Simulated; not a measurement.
Consider a 21-atom supercell of MoS2 in the 3R-MoS2 type structure (space group R3m, No. 160; layered, stacked along the Cartesian z axis) at its relaxed geometry.

```
MoS2
1.0
    4.67341     0.89940     5.78545
   -3.11560     3.59759     5.78545
   -1.55780    -4.49699     5.78545
Mo S
7 14
Direct
  0.00004   0.00004   0.00004
  0.28575   0.14290   0.57147
  0.14290   0.57147   0.28575
  0.42861   0.71432   0.85718
  0.57147   0.28575   0.14290
  0.85718   0.42861   0.71432
  0.71432   0.85718   0.42861
  0.75647   0.75647   0.75647
  0.04219   0.89933   0.32790
  0.89933   0.32790   0.04219
  0.18504   0.47076   0.61361
  0.32790   0.04219   0.89933
  0.61361   0.18504   0.47076
  0.47076   0.61361   0.18504
  0.57679   0.57679   0.57679
  0.86250   0.71965   0.14822
  0.71965   0.14822   0.86250
  0.00536   0.29107   0.43393
  0.14822   0.86250   0.71965
  0.43393   0.00536   0.29107
  0.29107   0.43393   0.00536
```

Calculations: Kohn–Sham DFT with the PBEsol-D3(BJ) functional, run with PAW and 420 eV plane waves, without spin-orbit coupling.

One neutral defect a cell, atoms relaxed at fixed cell.

One change was made to it. Results:

```json
[
 {"quantity": "gap of the supercell", "base": "0.59 eV", "after": "zero"},
 {"quantity": "largest displacement of a host atom from its site in the perfect cell", "base": "–", "after": "0.05 Å"},
 {"quantity": "total moment of the cell", "base": "–", "after": "0.0 μB"},
 {"quantity": "pressure", "base": "0.0 GPa", "after": "-1.3 GPa"}
]
```

Q: Which change produced these results?
A. Mo vacancy
B. Mo interstitial (started 2.07 Å from the nearest host atom)
C. Li interstitial (started 2.07 Å from the nearest host atom)
D. W on a Mo site

A: A, Mo vacancy. For comparison, the pressure in the other runs: Li interstitial (started 2.07 Å from the nearest host atom) gives 1.8 GPa; Mo interstitial (started 2.07 Å from the nearest host atom) gives 4.6 GPa; W on a Mo site gives 0.2 GPa.

In so small a cell the defect repeats every few ångströms: this is an ordered compound, not a dilute defect. The 4×4×4 mesh was chosen for an insulator and is coarse for the gapless case; it also misses the band edges of the perfect crystal, whose gap is 0.50 eV when sampled more finely. The Mo interstitial started at a site of no symmetry with the host atoms unshaken; the other defects started slightly shaken. With W present, leaving out spin-orbit coupling can change the band edges. Starting moments died away, wholly or in part, for Mo vacancy, Li interstitial (started 2.07 Å from the nearest host atom), Mo interstitial (started 2.07 Å from the nearest host atom) and W on a Mo site; another magnetic solution may exist. Gaps under 0.05 eV are given as zero.
